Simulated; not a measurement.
**Defect calculation: Fe_Cd in zinc-blende CdTe**

Level of theory: PBE, PAW (plane waves to 420 eV). Cell: 64 sites, 2×2×2 repeats of a cell of 8 atoms; final energies on a 2×2×2 shifted mesh. Site at the start: the Cd site. Finite-size correction: monopole term and site-potential alignment. Dielectric constants: PBE linear response of the host. Host gap at this level: 0.58 eV. These values are not converged in cell size to better than tenths of an eV. PBE underestimates the host's gap, which shifts levels and can delocalise carriers. Spin–orbit coupling is left out, which matters for these heavy elements, and no Hubbard U is applied to the open shells. Each state is the lowest found from its start.

Charges with a result: +2, +1, 0, −1. Others weren't obtained, and one of them could lie lower, also by skipping a charge.

| charge | moment (μB) | largest move off a lattice site (Å) | image correction with alignment (eV) | above the lowest spin state (eV) |
|---|---|---|---|---|
| +2† | 4.0 | 0.24 | 0.21 | 0.00 |
| +1 | 5.0 | 0.23 | 0.04 | 0.00 |
| +1 | 5.0 | 0.23 | 0.04 | 0.00 |
| 0 | 4.0 | 0.19 | 0.00 | 0.00 |
| 0* | not spin-polarised | 0.34 | – | 1.46 |
| −1† | 3.0 | 0.22 | 0.17 | 0.00 |
| −1† | 3.0 | 0.22 | 0.17 | 0.00 |

* At this level the carrier isn't localised at the defect: . Such a state is shallow or no state of the defect, and this cell gives it no level.

† Not settled in this cell, so no level is given: charge +2: a level filled in part, carriers not clearly localised, level within 0.1 eV of a band edge or past it; charge −1: a level filled in part, level within 0.1 eV of a band edge or past it.

Starting moments that weren't kept: charge +1 began with 1 μB and ended with 5.0; charge −1 began with 1 μB and ended with 3.0.

Transition levels above the valence-band maximum: ε(+1/0) = 0.25 eV. With a charge missing or unsettled, these needn't be thermodynamic levels.
